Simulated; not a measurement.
Cs on the Br site in orthorhombic CsPbBr3 (start: the Br(1) site; 80-site cell, 1×2×1 shifted sampling). Calculation: PBE without spin–orbit coupling, PAW (plane waves to 420 eV). Total energies of the localised charge states, counted from that of charge +2, and their image corrections (point charge with alignment); the host's valence-band maximum lies at 2.748 eV on the cells' energy zero and its gap is 2.13 eV.

```tsv
charge	moment (μB)	E − E(first) (eV)	correction (eV)
+2	not spin-polarised	0.000	0.350
+1	1.0	4.601	0.136
0	0.0	8.932	0.000
```

Problem. Derive the transition levels above the valence-band maximum and say which of them are thermodynamic.

Solution. A level is the Fermi energy at which two charges have equal formation energy: ε(q/q′) = [E(q′) + corr(q′) − E(q) − corr(q)] / (q − q′) − E_VBM.
ε(+2/+1) = [(4.601 + 0.136) − (0.000 + 0.350)] / 1 − 2.748 = 1.64 eV
ε(+1/0) = [(8.932 + 0.000) − (4.601 + 0.136)] / 1 − 2.748 = 1.45 eV
Charge +1 lies above the lower envelope where its neighbours cross, so the level that counts is ε(+2/0) = [(8.932 + 0.000) − (0.000 + 0.350)] / 2 − 2.748 = 1.54 eV.
Thermodynamic levels at least 0.1 eV inside the gap: (+2/0) at 1.54 eV. They hold to tenths of an eV in this cell and at this level of theory: spin–orbit coupling, left out here, strongly lowers the lead 6p conduction band, so a level in the upper part of this gap may not stay inside it. Charges with a result: +4, +3, +2, +1, 0. Others weren't obtained, and one of them could lie lower, also by skipping a charge. At charge +4 the carrier sat in host band states, shallow at most. At charge +3 the carrier sat in host band states, shallow at most. The geometries come from one start. Flagged in the runs: a host whose relaxation on this sampling wasn't shown to rest, a strain field that reaches the edge of the cell.
